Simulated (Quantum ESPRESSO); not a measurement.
Quantum ESPRESSO run on a sheet of SnSe2 (3 atoms in the cell): self-consistent single point.

Level of theory: PBEsol, GBRV 1.5 ultrasoft (PBESOL) pseudopotentials (plane waves; Quantum ESPRESSO).

The change in words: vacuum of 6 angstrom (first run: 14 Å). Reference geometry:
```yaml
crystal:
  lattice:
    - [3.81246, 0.00000, 0.00000]
    - [-1.90623, 3.30169, 0.00000]
    - [0.00000, 0.00000, 17.09974]
  atoms:
    - { symbol: Sn, position: [0.02214, 0.02053, 0.50149] }
    - { symbol: Se, position: [0.32562, 0.64689, 0.59017] }
    - { symbol: Se, position: [0.65224, 0.33258, 0.40834] }
```

Reference input (self-consistent single point, DFT, PBEsol, plane waves, GBRV 1.5 ultrasoft (PBESOL) pseudopotentials): ecutwfc = 40 Ry; ecutrho = 200 Ry; occupations = smearing; smearing = gauss; degauss = 0.019992 Ry; potentials = {Sn: sn_pbesol_v1.4.uspp.F.UPF, Se: se_pbesol_v1.uspp.F.UPF}; K_POINTS = automatic 5 5 1 0 0 0; conv_thr = 1e-09 Ry; mixing_beta = 0.3. This run's input differs from it in these lines:

```diff
@@ -27,5 +27,5 @@
 ATOMIC_POSITIONS crystal
-Sn    0.02213900    0.02052700    0.50149200
-Se    0.32562100    0.64689500    0.59016800
-Se    0.65224000    0.33257800    0.40834000
+Sn    0.02213900    0.02052700    0.50420100
+Se    0.32562100    0.64689500    0.67066300
+Se    0.65224000    0.33257800    0.32933700
 K_POINTS automatic
@@ -35,3 +35,3 @@
   -0.49999987     0.86602545     0.00000000
-   0.00000000     0.00000000     4.48522019
+   0.00000000     0.00000000     2.38932443
```

Log, with long lists cut:

```
     Self-consistent Calculation

     iteration #  1     ecut=    40.00 Ry     beta= 0.30

     total energy              =    -245.55111344 Ry
     estimated scf accuracy    <       0.47319327 Ry

     iteration #  2     ecut=    40.00 Ry     beta= 0.30

     total energy              =    -245.56027576 Ry
     estimated scf accuracy    <       0.09966824 Ry

     iteration #  3     ecut=    40.00 Ry     beta= 0.30

     total energy              =    -245.57741482 Ry
     estimated scf accuracy    <       0.00901380 Ry

   [... 6 blocks of this kind left out ...]

     iteration # 10     ecut=    40.00 Ry     beta= 0.30

     total energy              =    -245.57838544 Ry
     estimated scf accuracy    <       0.00000009 Ry

     iteration # 11     ecut=    40.00 Ry     beta= 0.30
     End of self-consistent calculation

     the Fermi energy is     2.8677 ev

!    total energy              =    -245.57838551 Ry
     estimated scf accuracy    <          8.3E-10 Ry
     smearing contrib. (-TS)   =      -0.00021049 Ry
     internal energy E=F+TS    =    -245.57817502 Ry

     convergence has been achieved in  11 iterations

     Forces acting on atoms (cartesian axes, Ry/au):

     atom    1 type  1   force =    -0.01497206   -0.02867285   -0.02613655
     atom    2 type  2   force =     0.00178546    0.02164399    0.02760832
     atom    3 type  2   force =     0.01318660    0.00702886   -0.00147177

     Total force =     0.056469     Total SCF correction =     0.000087

          total   stress  (Ry/bohr**3)                   (kbar)     P=       10.89
   0.00003587   0.00000725  -0.00004422            5.28        1.07       -6.50
   0.00000725   0.00007364   0.00005243            1.07       10.83        7.71
  -0.00004422   0.00005243   0.00011259           -6.50        7.71       16.56

   JOB DONE.
```

The run converged in 11 iterations. Against the reference run the free energy rises by 2.8 meV/atom, the largest force moves little (1.074 to 1.069 eV/Å) and the gap on the mesh hardly changes (0.883 to 0.890 eV).

The starting cell was generated: these elements placed on a structure prototype, without a prior relaxation; it need not be a known phase or ordering of this composition. Its atoms were displaced at random. Forces in this geometry exceed 1 eV/Å.
